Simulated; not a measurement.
**monolayer 1H WSe2: the defect O on the Se site (O_Se)**

The numbers are results of PBE, PAW (plane waves to 420 eV), not measurements. Set-up: 48-site cell; 3×3×1 Γ-centred k-points; start: the Se site; no spin–orbit coupling; energies good to tenths of an eV.

Neighbours after relaxation, in Å: of the O atom: W 2.08, W 2.08, W 2.08, Se 2.86.

```tsv
charge	moment (μB)	point group	largest move off a lattice site (Å)
0	not spin-polarised	C3v	0.72
```

Point groups are those of the whole cell at tolerances of 0.03 and 0.1 Å ("near" where only the looser one holds); none is given for unsettled states.

All states together cost about 110 core-minutes (a rough figure).
